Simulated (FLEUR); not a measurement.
Band structure of Li (P6_3/mmc, 4 atoms in the cell).

```
CELL_PARAMETERS angstrom
      3.08597     0.00000     0.00000
     -1.54299     2.67253     0.00000
      0.00000     0.00000    10.38989
ATOMIC_POSITIONS crystal
  Li 0.00000 0.00000 0.00000
  Li 0.00000 0.00000 0.50000
  Li 0.33333 0.66667 0.25000
  Li 0.66667 0.33333 0.75000
```

Level of theory: PBE, all-electron FLAPW (FLEUR), scalar-relativistic valence.

Settings: Kmax = 3.8 1/bohr; GmaxXC = 11.4 1/bohr; xcFunctional = pbe; jspins = 1; l_soc = F; mode = hist; fermiSmearingEnergy = 0.00367493 Htr; mesh (inpgen div1-3) = 16 16 5; inpgen gamma flag = true; Gmax = 11.4 1/bohr; numbands = 0; maxIterBroyd = 25; imix = Anderson; alpha = 0.05.

The starting cell comes from a database of computed structures (which also holds hypothetical and non-ambient phases and stackings), without a prior relaxation at this level. Its lattice was rescaled by a random factor within 2.5 % of one. Values depend on the basis (sphere radii, cutoffs, local orbitals), which need not be converged.

Levels in eV from the Fermi level, bands 1 to 4:
| point | 1 | 2 | 3 | 4 |
|---|---|---|---|---|
| Γ | -3.48 | -2.43 | -2.43 | -0.13 |
| M | 0.04 | 0.54 | 0.73 | 1.27 |
| K | 1.64 | 1.64 | 2.20 | 2.25 |
| A | -3.22 | -3.22 | -1.18 | -1.18 |
| L | 0.21 | 0.21 | 1.06 | 1.06 |
| H | 1.63 | 1.63 | 2.22 | 2.22 |
